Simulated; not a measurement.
Consider a (0001) superlattice of 2 layers of InP and 4 of InAs (both in the wurtzite type), in-plane lattice that of InP; the cell holds In6P2As4 (InP and InAs held in this type, which need not be the stable form).

Calculation: PBE (plane waves to 420 eV, PAW). Spin–orbit coupling is left out; PBE gaps are too small against experiment. Its k-point mesh 9×9×2, Fermi–Dirac width 0.01 eV.

**Question.** Predict its period and gap.

**Answer.** 
- period = 21.54 Å
- in-plane lattice vector = 4.207 Å
- strain of bulk InAs held on this lattice, in plane and along the normal = -3.64 %, then +2.02 %
- PBE gap of the superlattice over the mesh and listed points off it = under 0.05 eV
